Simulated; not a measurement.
Consider this model of liquid or glassy (it is in mid-quench) As₂₄Sb₂₄. The frame is taken from the quench, at a set temperature of 833 K (mean kinetic temperature of the ramp that ends there 800 K), run with the CHGNet potential and a short-range wall. The volume is set by the preparation, not predicted. It is a model cell: composition and starting density were chosen by hand, and all elements were melted together. Levels lie close to the Fermi energy in this frame, and no moments were tried. The stretch lasted under a few ps.

```yaml
crystal:
  lattice:
    - [11.16553, 0.00000, 0.00000]
    - [0.00000, 11.16553, 0.00000]
    - [0.00000, 0.00000, 11.16553]
  atoms:
    - { symbol: As, position: [0.30145, 0.29207, 0.01042] }
    - { symbol: As, position: [0.89144, 0.96623, 0.07780] }
    - { symbol: As, position: [0.10352, 0.81312, 0.03283] }
    - { symbol: As, position: [0.21381, 0.25478, 0.56008] }
    - { symbol: As, position: [0.71833, 0.73518, 0.94639] }
    - { symbol: As, position: [0.65082, 0.31028, 0.70627] }
    - { symbol: As, position: [0.38595, 0.99187, 0.19641] }
    - { symbol: As, position: [0.72598, 0.69768, 0.38305] }
    - { symbol: As, position: [0.50842, 0.69650, 0.85330] }
    - { symbol: As, position: [0.85612, 0.44653, 0.93245] }
    - { symbol: As, position: [0.00018, 0.92276, 0.82698] }
    - { symbol: As, position: [0.81132, 0.24944, 0.00994] }
    - { symbol: As, position: [0.27710, 0.49401, 0.79205] }
    - { symbol: As, position: [0.46345, 0.57271, 0.68544] }
    - { symbol: As, position: [0.91941, 0.68656, 0.14896] }
    - { symbol: As, position: [0.45170, 0.22871, 0.80155] }
    - { symbol: As, position: [0.59423, 0.23242, 0.51238] }
    - { symbol: As, position: [0.88463, 0.14560, 0.21155] }
    - { symbol: As, position: [0.71998, 0.07850, 0.86918] }
    - { symbol: As, position: [0.47556, 0.85959, 0.35522] }
    - { symbol: As, position: [0.92518, 0.03831, 0.46443] }
    - { symbol: As, position: [0.06838, 0.27535, 0.23742] }
    - { symbol: As, position: [0.47095, 0.00757, 0.79562] }
    - { symbol: As, position: [0.40363, 0.30537, 0.42202] }
    - { symbol: Sb, position: [0.22621, 0.12746, 0.31569] }
    - { symbol: Sb, position: [0.88819, 0.46892, 0.17170] }
    - { symbol: Sb, position: [0.70743, 0.68781, 0.61386] }
    - { symbol: Sb, position: [0.24975, 0.98299, 0.88555] }
    - { symbol: Sb, position: [0.33622, 0.54292, 0.24663] }
    - { symbol: Sb, position: [0.56912, 0.91427, 0.99171] }
    - { symbol: Sb, position: [0.08328, 0.93090, 0.23307] }
    - { symbol: Sb, position: [0.47791, 0.41795, 0.93867] }
    - { symbol: Sb, position: [0.29205, 0.76559, 0.69102] }
    - { symbol: Sb, position: [0.14490, 0.44011, 0.08232] }
    - { symbol: Sb, position: [0.12027, 0.45512, 0.45289] }
    - { symbol: Sb, position: [0.56376, 0.66877, 0.14190] }
    - { symbol: Sb, position: [0.92762, 0.26150, 0.56743] }
    - { symbol: Sb, position: [0.03574, 0.15966, 0.80433] }
    - { symbol: Sb, position: [0.65865, 0.01445, 0.31406] }
    - { symbol: Sb, position: [0.12764, 0.88189, 0.51818] }
    - { symbol: Sb, position: [0.47066, 0.99464, 0.55215] }
    - { symbol: Sb, position: [0.02972, 0.42495, 0.73571] }
    - { symbol: Sb, position: [0.94656, 0.68451, 0.40729] }
    - { symbol: Sb, position: [0.30320, 0.71099, 0.05569] }
    - { symbol: Sb, position: [0.62927, 0.43071, 0.36025] }
    - { symbol: Sb, position: [0.56625, 0.24402, 0.20811] }
    - { symbol: Sb, position: [0.82836, 0.95085, 0.64956] }
    - { symbol: Sb, position: [0.91023, 0.67075, 0.82306] }
```

Level of theory: PBE-D3(BJ), scalar-relativistic without spin-orbit coupling (plane waves to 420 eV, PAW). Sampling: one k-point at (1/4, 1/4, 1/4); Fermi-Dirac width 0.1 eV; no spin polarisation. One k-point is coarse where levels lie close to the Fermi energy, as here: forces can move by some tenths of an eV/Å on a denser mesh.

Problem. What static pressure (without the ions' kinetic part) does the frame have on this sampling and cutoff?

Solution. -6.3 kbar

Problem. Give the forces on the atoms.

Solution. 
```json
[
 {"atom": "As1", "Fx": "0.09", "Fy": "-1.49", "Fz": "0.12"},
 {"atom": "As2", "Fx": "-0.40", "Fy": "0.06", "Fz": "0.08"},
 {"atom": "As3", "Fx": "-1.19", "Fy": "-0.36", "Fz": "-0.46"},
 {"atom": "As4", "Fx": "-0.32", "Fy": "0.08", "Fz": "-0.06"},
 {"atom": "As5", "Fx": "-0.07", "Fy": "-0.47", "Fz": "0.27"},
 {"atom": "As6", "Fx": "-0.46", "Fy": "-0.18", "Fz": "0.42"},
 {"atom": "As7", "Fx": "0.18", "Fy": "-0.44", "Fz": "-0.53"},
 {"atom": "As8", "Fx": "-1.17", "Fy": "0.24", "Fz": "-0.55"},
 {"atom": "As9", "Fx": "-0.08", "Fy": "0.36", "Fz": "0.64"},
 {"atom": "As10", "Fx": "-0.12", "Fy": "0.32", "Fz": "-0.28"},
 {"atom": "As11", "Fx": "-0.48", "Fy": "-0.38", "Fz": "-0.24"},
 {"atom": "As12", "Fx": "-0.58", "Fy": "-1.23", "Fz": "0.00"},
 {"atom": "As13", "Fx": "0.09", "Fy": "0.34", "Fz": "0.23"},
 {"atom": "As14", "Fx": "0.13", "Fy": "-0.65", "Fz": "-1.28"},
 {"atom": "As15", "Fx": "0.16", "Fy": "2.15", "Fz": "0.17"},
 {"atom": "As16", "Fx": "0.17", "Fy": "0.13", "Fz": "-1.14"},
 {"atom": "As17", "Fx": "0.36", "Fy": "-0.35", "Fz": "-0.24"},
 {"atom": "As18", "Fx": "-0.31", "Fy": "0.07", "Fz": "-0.54"},
 {"atom": "As19", "Fx": "0.39", "Fy": "0.51", "Fz": "-0.14"},
 {"atom": "As20", "Fx": "-0.19", "Fy": "-0.24", "Fz": "-0.73"},
 {"atom": "As21", "Fx": "0.30", "Fy": "0.12", "Fz": "-1.15"},
 {"atom": "As22", "Fx": "-0.38", "Fy": "0.90", "Fz": "0.17"},
 {"atom": "As23", "Fx": "0.39", "Fy": "0.09", "Fz": "0.07"},
 {"atom": "As24", "Fx": "0.15", "Fy": "0.38", "Fz": "-0.29"},
 {"atom": "Sb25", "Fx": "0.95", "Fy": "-0.16", "Fz": "1.40"},
 {"atom": "Sb26", "Fx": "-0.76", "Fy": "-1.37", "Fz": "0.49"},
 {"atom": "Sb27", "Fx": "0.08", "Fy": "0.49", "Fz": "0.95"},
 {"atom": "Sb28", "Fx": "-0.36", "Fy": "0.01", "Fz": "0.06"},
 {"atom": "Sb29", "Fx": "-0.42", "Fy": "-0.49", "Fz": "0.60"},
 {"atom": "Sb30", "Fx": "0.26", "Fy": "0.95", "Fz": "1.40"},
 {"atom": "Sb31", "Fx": "-0.23", "Fy": "-0.31", "Fz": "0.61"},
 {"atom": "Sb32", "Fx": "0.79", "Fy": "0.89", "Fz": "0.87"},
 {"atom": "Sb33", "Fx": "0.11", "Fy": "-0.26", "Fz": "0.39"},
 {"atom": "Sb34", "Fx": "0.13", "Fy": "1.14", "Fz": "-0.05"},
 {"atom": "Sb35", "Fx": "-0.11", "Fy": "-0.70", "Fz": "0.05"},
 {"atom": "Sb36", "Fx": "0.39", "Fy": "-0.35", "Fz": "0.43"},
 {"atom": "Sb37", "Fx": "-0.18", "Fy": "-0.48", "Fz": "-0.45"},
 {"atom": "Sb38", "Fx": "0.29", "Fy": "0.60", "Fz": "-0.15"},
 {"atom": "Sb39", "Fx": "0.52", "Fy": "-0.07", "Fz": "-0.22"},
 {"atom": "Sb40", "Fx": "-0.21", "Fy": "0.46", "Fz": "-0.33"},
 {"atom": "Sb41", "Fx": "-0.14", "Fy": "0.12", "Fz": "-0.09"},
 {"atom": "Sb42", "Fx": "0.65", "Fy": "0.93", "Fz": "0.68"},
 {"atom": "Sb43", "Fx": "1.26", "Fy": "0.02", "Fz": "-0.40"},
 {"atom": "Sb44", "Fx": "1.33", "Fy": "-0.51", "Fz": "-0.57"},
 {"atom": "Sb45", "Fx": "0.39", "Fy": "0.49", "Fz": "0.17"},
 {"atom": "Sb46", "Fx": "-0.62", "Fy": "-0.57", "Fz": "-0.82"},
 {"atom": "Sb47", "Fx": "-1.22", "Fy": "-0.71", "Fz": "1.20"},
 {"atom": "Sb48", "Fx": "0.47", "Fy": "-0.07", "Fz": "-0.76"}
]
```
(forces in eV/Å)
